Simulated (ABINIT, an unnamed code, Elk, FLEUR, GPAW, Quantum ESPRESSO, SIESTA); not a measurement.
## One structure in several programs: ZrN (Fm-3m, 2 atoms in the cell)

Self-consistent single point, at a second geometry (lattice scaled by 0.98). First geometry:

```
CELL_PARAMETERS angstrom
      0.00000     2.29000     2.29000
      2.29000     0.00000     2.29000
      2.29000     2.29000     0.00000
ATOMIC_POSITIONS crystal
  Zr 0.00000 0.00000 0.00000
  N  0.50000 0.50000 0.50000
```

Shared settings, as the unnamed code writes them: kpoints.mp_grid.grid = 12 12 12; scf.occupations.method = fermi_dirac; scf.occupations.width = 0.1 eV. Potentials and cutoffs stand in the table.

| code | model | ΔF from the first geometry (meV/atom) | cutoff |
|---|---|---|---|
| Quantum ESPRESSO | PBE, GBRV 1.5 ultrasoft (PBE) pseudopotentials | 47.9 | 40 Ry |
| FLEUR | PBE, all-electron FLAPW (FLEUR), scalar-relativistic valence | 47.0 | Kmax 4.1 1/bohr |
| GPAW | PBE, GPAW PAW datasets PBE (gpaw-data 1.0.1) | 40.7 | 900 eV |
| Elk | PBE, all-electron FP-LAPW, Elk's shipped species files, LAPW+lo basis | 46.5 | rgkmax 7.5 |
| ABINIT | PBE, PAW (JTH v2.0 PBE PAW) | 47.4 | 52 Ry |
| SIESTA | GGA PBE, numerical atomic orbitals DZP, PseudoDojo PBE standard norm-conserving potentials (rewritten from UPF to PSML) | 57.8 | grid 350 Ry |
| unnamed code | PBE, default PAW files | 48.2 | 420 eV |

The spread over the programs that give each value: ΔF from the first geometry within 17.1 meV/atom.

SIESTA uses small atom-centred bases, whose incompleteness enters pressures, forces and empty levels differently from a plane-wave cutoff. FLEUR and Elk treat all electrons, but the usual bases taken here (sphere radii, linearisation, local orbitals, empty states) were not tested for convergence, so the values are no reference for the others. In the pressure, SIESTA (by 3.21) lies more than 1 GPa from the median of the plane-wave programs.

The starting cell has typed, rounded lattice constants, without a prior relaxation at this level. For this run, on top of that: lattice scaled by 0.98.

Keys are those of the unnamed code.
